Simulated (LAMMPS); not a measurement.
Molecular dynamics of HfO2 (fluorite) with 8 % of Hf sites Ca, with oxygen vacancies for neutrality, 748 atoms, at 1200 K and 0 GPa, heated as the crystal.

All values are model results, not measurements: classical MD, Buckingham potential of Lewis and Catlow, J. Phys. C 18, 1149 (1985), first set, used with rigid ions (no shells), PPPM sums, short-range terms cut at 10 Å, modified for these runs by an r^-4 repulsive force inside the short-range force's maximum; code LAMMPS.

| r (Å) | g(r), Hf-O | g(r), Ca-O | g(r), O-O |
|---|---|---|---|
| 1.740 | 0.000 | 0.000 | 0.000 |
| 1.780 | 0.003 | 0.000 | 0.000 |
| 1.820 | 0.052 | 0.000 | 0.000 |
| 1.860 | 0.160 | 0.000 | 0.000 |
| 1.900 | 0.432 | 0.000 | 0.000 |
| 1.940 | 1.11 | 0.000 | 0.000 |
| 1.980 | 2.23 | 0.000 | 0.000 |
| 2.020 | 3.55 | 0.058 | 0.000 |
| 2.060 | 4.79 | 0.252 | 0.000 |
| 2.100 | 5.82 | 0.161 | 0.004 |
| 2.140 | 6.32 | 0.699 | 0.002 |
| 2.180 | 6.22 | 1.30 | 0.024 |
| 2.220 | 5.49 | 1.73 | 0.027 |
| 2.260 | 4.96 | 2.42 | 0.130 |
| 2.300 | 3.69 | 2.94 | 0.281 |
| 2.340 | 3.04 | 3.79 | 0.611 |
| 2.380 | 2.32 | 3.75 | 1.07 |
| 2.420 | 1.63 | 3.99 | 1.65 |
| 2.460 | 1.22 | 3.86 | 2.46 |
| 2.500 | 0.851 | 3.00 | 2.97 |
| 2.540 | 0.629 | 3.07 | 3.19 |
| 2.580 | 0.498 | 2.41 | 3.36 |
| 2.620 | 0.286 | 1.94 | 3.18 |
| 2.660 | 0.242 | 1.63 | 2.56 |
| 2.700 | 0.149 | 1.32 | 2.09 |
| 2.740 | 0.126 | 1.03 | 1.66 |
| 2.780 | 0.092 | 0.767 | 1.28 |
| 2.820 | 0.083 | 0.671 | 1.02 |
| 2.860 | 0.050 | 0.421 | 0.799 |
| 2.900 | 0.044 | 0.339 | 0.665 |
| 2.940 | 0.042 | 0.288 | 0.566 |
| 2.980 | 0.019 | 0.281 | 0.514 |
| 3.020 | 0.029 | 0.104 | 0.448 |
| 3.060 | 0.013 | 0.127 | 0.444 |
| 3.100 | 0.016 | 0.111 | 0.409 |
| 3.140 | 0.016 | 0.012 | 0.420 |
| 3.180 | 0.012 | 0.059 | 0.474 |
| 3.220 | 0.005 | 0.092 | 0.535 |
| 3.260 | 0.005 | 0.045 | 0.688 |
| 3.300 | 0.004 | 0.065 | 0.727 |
| 3.340 | 0.005 | 0.074 | 0.941 |
| 3.380 | 0.005 | 0.042 | 1.10 |
| 3.420 | 0.003 | 0.041 | 1.28 |
| 3.460 | 0.008 | 0.119 | 1.42 |
| 3.500 | 0.010 | 0.087 | 1.71 |
| 3.540 | 0.014 | 0.095 | 1.87 |
| 3.580 | 0.025 | 0.130 | 1.96 |
| 3.620 | 0.042 | 0.100 | 2.04 |
| 3.660 | 0.053 | 0.177 | 2.04 |
| 3.700 | 0.087 | 0.251 | 1.91 |
| 3.740 | 0.117 | 0.339 | 1.69 |
| 3.780 | 0.175 | 0.307 | 1.61 |
| 3.820 | 0.256 | 0.447 | 1.42 |
| 3.860 | 0.385 | 0.398 | 1.19 |
| 3.900 | 0.549 | 0.538 | 1.04 |
| 3.940 | 0.791 | 0.795 | 0.859 |
| 3.980 | 1.03 | 0.951 | 0.801 |
| 4.020 | 1.46 | 1.19 | 0.698 |
| 4.060 | 1.89 | 1.58 | 0.623 |
| 4.100 | 2.38 | 1.89 | 0.675 |
| 4.140 | 2.87 | 2.19 | 0.720 |
| 4.180 | 3.40 | 2.44 | 0.704 |
| 4.220 | 3.75 | 2.61 | 0.823 |
| 4.260 | 3.97 | 3.07 | 0.818 |
| 4.300 | 3.92 | 3.02 | 0.929 |
| 4.340 | 3.74 | 2.98 | 0.967 |
| 4.380 | 3.27 | 2.96 | 1.02 |
| 4.420 | 2.78 | 2.73 | 0.946 |
| 4.460 | 2.17 | 2.13 | 0.910 |
| 4.500 | 1.67 | 2.06 | 0.920 |
| 4.540 | 1.26 | 1.78 | 0.833 |
| 4.580 | 0.916 | 1.35 | 0.756 |
| 4.620 | 0.617 | 1.04 | 0.696 |
| 4.660 | 0.420 | 0.814 | 0.594 |
| 4.700 | 0.304 | 0.516 | 0.522 |
| 4.740 | 0.199 | 0.375 | 0.438 |
| 4.780 | 0.156 | 0.202 | 0.393 |
| 4.820 | 0.116 | 0.189 | 0.348 |
| 4.860 | 0.069 | 0.136 | 0.393 |
| 4.900 | 0.065 | 0.079 | 0.403 |
| 4.940 | 0.049 | 0.087 | 0.470 |
| 4.980 | 0.060 | 0.077 | 0.517 |
| 5.020 | 0.073 | 0.108 | 0.587 |
| 5.060 | 0.081 | 0.102 | 0.666 |
| 5.100 | 0.107 | 0.205 | 0.722 |
| 5.140 | 0.126 | 0.265 | 0.760 |
| 5.180 | 0.190 | 0.296 | 0.762 |
| 5.220 | 0.267 | 0.479 | 0.784 |
| 5.260 | 0.372 | 0.652 | 0.769 |
| 5.300 | 0.536 | 0.760 | 0.738 |
| 5.340 | 0.734 | 0.869 | 0.804 |
| 5.380 | 0.981 | 1.24 | 0.781 |
| 5.420 | 1.26 | 1.48 | 0.856 |
| 5.460 | 1.60 | 1.72 | 0.919 |
| 5.500 | 1.87 | 1.88 | 1.05 |
| 5.540 | 2.09 | 1.86 | 1.21 |
| 5.580 | 2.16 | 2.13 | 1.33 |
| 5.620 | 2.18 | 1.75 | 1.52 |
| 5.660 | 2.07 | 1.71 | 1.64 |
| 5.700 | 1.83 | 1.67 | 1.69 |
| 5.740 | 1.60 | 1.41 | 1.81 |
| 5.780 | 1.33 | 1.35 | 1.79 |

The data show:
- state found: still crystalline, with Hf and Ca staying on their sites; about 7 % of the oxygen ions moved within some 100 ps, too few to tell slow hopping from fast-ion conduction
- first peak of g(r), Hf-O: 2.15 Å, height 6.3
- coordination number of Hf by O: 7.72 (counted to 3.34 Å)
- coordination number of O by Hf: 3.70 (counted to 3.34 Å)
- first peak of g(r), Ca-O: 2.40 Å, height 4.0

Caution: the potential ionic pair potential lewis1985a is fitted to static crystal properties with a polarisable anion, which is rigid here. Caution: the random arrangement on this lattice is imposed, and need not be a phase that exists in equilibrium.
